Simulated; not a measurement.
Consider a 72-atom cell of (B,Al)N started in the wurtzite structure, site fractions B 0.500, Al 0.500, short-range order +0.39 in the first shell of the mixed sites (0 is random, a negative value favours unlike neighbours), space group P1 at the end. Its start, already relaxed with the learned potential CHGNet, in which some boron atoms have dropped from four nitrogen neighbours to three:

```yaml
crystal:
  lattice:
    - [9.00093, -0.02567, -0.00068]
    - [-4.52162, 7.95062, -0.09322]
    - [-0.00116, -0.11964, 9.13212]
  atoms:
    - { symbol: B, position: [0.01910, 0.23213, 0.00982] }
    - { symbol: Al, position: [0.12025, 0.22962, 0.50647] }
    - { symbol: B, position: [0.10291, 0.55418, 0.99677] }
    - { symbol: Al, position: [0.11268, 0.56367, 0.49469] }
    - { symbol: B, position: [0.10078, 0.94944, 0.99872] }
    - { symbol: Al, position: [0.10937, 0.89989, 0.50833] }
    - { symbol: B, position: [0.41719, 0.14835, 0.99623] }
    - { symbol: Al, position: [0.44822, 0.22687, 0.51921] }
    - { symbol: B, position: [0.54363, 0.58459, 0.99825] }
    - { symbol: Al, position: [0.44478, 0.56106, 0.50790] }
    - { symbol: B, position: [0.42964, 0.79278, 0.00622] }
    - { symbol: Al, position: [0.43717, 0.89486, 0.51760] }
    - { symbol: B, position: [0.71176, 0.14682, 0.01378] }
    - { symbol: Al, position: [0.76895, 0.21181, 0.50934] }
    - { symbol: B, position: [0.79013, 0.53274, 0.00129] }
    - { symbol: Al, position: [0.77888, 0.54960, 0.50378] }
    - { symbol: B, position: [0.80451, 0.92119, 0.01200] }
    - { symbol: Al, position: [0.77883, 0.89149, 0.50587] }
    - { symbol: Al, position: [0.20992, 0.11580, 0.22751] }
    - { symbol: B, position: [0.19161, 0.11330, 0.77022] }
    - { symbol: Al, position: [0.21932, 0.44029, 0.20684] }
    - { symbol: Al, position: [0.22819, 0.45682, 0.77880] }
    - { symbol: Al, position: [0.21880, 0.78009, 0.22484] }
    - { symbol: B, position: [0.26657, 0.75855, 0.77717] }
    - { symbol: Al, position: [0.54128, 0.09155, 0.23164] }
    - { symbol: B, position: [0.53844, 0.10307, 0.76739] }
    - { symbol: Al, position: [0.55456, 0.42789, 0.23039] }
    - { symbol: B, position: [0.62833, 0.41674, 0.77426] }
    - { symbol: Al, position: [0.56241, 0.77094, 0.23938] }
    - { symbol: B, position: [0.58134, 0.73936, 0.78036] }
    - { symbol: B, position: [0.88167, 0.10322, 0.24676] }
    - { symbol: B, position: [0.78373, 0.05265, 0.77595] }
    - { symbol: Al, position: [0.88734, 0.42639, 0.23212] }
    - { symbol: B, position: [0.94606, 0.55324, 0.77249] }
    - { symbol: Al, position: [0.89161, 0.77630, 0.22998] }
    - { symbol: B, position: [0.92072, 0.88328, 0.77767] }
    - { symbol: N, position: [0.06320, 0.20298, 0.16369] }
    - { symbol: N, position: [0.17458, 0.24690, 0.70536] }
    - { symbol: N, position: [0.10785, 0.55873, 0.16747] }
    - { symbol: N, position: [0.11706, 0.59926, 0.69974] }
    - { symbol: N, position: [0.11115, 0.89587, 0.15025] }
    - { symbol: N, position: [0.07167, 0.94054, 0.69695] }
    - { symbol: N, position: [0.43335, 0.20556, 0.15431] }
    - { symbol: N, position: [0.50470, 0.24835, 0.71788] }
    - { symbol: N, position: [0.45844, 0.54725, 0.14640] }
    - { symbol: N, position: [0.45081, 0.60106, 0.70742] }
    - { symbol: N, position: [0.44454, 0.86612, 0.15644] }
    - { symbol: N, position: [0.39929, 0.90863, 0.71404] }
    - { symbol: N, position: [0.76811, 0.19424, 0.17023] }
    - { symbol: N, position: [0.72306, 0.14054, 0.70031] }
    - { symbol: N, position: [0.78292, 0.54761, 0.16497] }
    - { symbol: N, position: [0.79226, 0.52117, 0.69881] }
    - { symbol: N, position: [0.79053, 0.91034, 0.17788] }
    - { symbol: N, position: [0.75871, 0.87879, 0.71759] }
    - { symbol: N, position: [0.22577, 0.11565, 0.42756] }
    - { symbol: N, position: [0.24546, 0.08675, 0.92746] }
    - { symbol: N, position: [0.22378, 0.44751, 0.42087] }
    - { symbol: N, position: [0.12296, 0.39468, 0.95722] }
    - { symbol: N, position: [0.21662, 0.78454, 0.42818] }
    - { symbol: N, position: [0.26829, 0.71327, 0.93126] }
    - { symbol: N, position: [0.54722, 0.10691, 0.43059] }
    - { symbol: N, position: [0.55976, 0.12464, 0.94230] }
    - { symbol: N, position: [0.55265, 0.44332, 0.43361] }
    - { symbol: N, position: [0.62812, 0.49783, 0.92784] }
    - { symbol: N, position: [0.55433, 0.78313, 0.43906] }
    - { symbol: N, position: [0.57554, 0.75903, 0.94759] }
    - { symbol: N, position: [0.89024, 0.10931, 0.41935] }
    - { symbol: N, position: [0.83339, 0.09311, 0.94174] }
    - { symbol: N, position: [0.88584, 0.43142, 0.43276] }
    - { symbol: N, position: [0.93862, 0.54288, 0.93068] }
    - { symbol: N, position: [0.88292, 0.77255, 0.43285] }
    - { symbol: N, position: [0.92559, 0.87897, 0.93731] }
```

The numbers are results of PBE (plane waves to 420 eV, PAW), not measurements. No spin–orbit coupling; PBE gaps are too small against experiment. Its k-point mesh 2×2×2, Fermi–Dirac width 0.01 eV.

Predict the alloy's volume, bond lengths and gap.


| Quantity | Result |
|---|---|
| volume per atom | 9.12 Å³ |
| Al–N bonds | 1.890 Å on average, from 1.808 to 2.105 (72) |
| B–N bonds | 1.531 Å on average, from 1.387 to 1.796 (58) |
| check of the structure type | not passed: over a tenth of the atoms count other neighbours than the ideal type within 1.2 times their shortest bond (scaled by covalent radii), so no mixing enthalpy is given |
| PBE gap over the mesh and listed points off it | 2.27 eV |
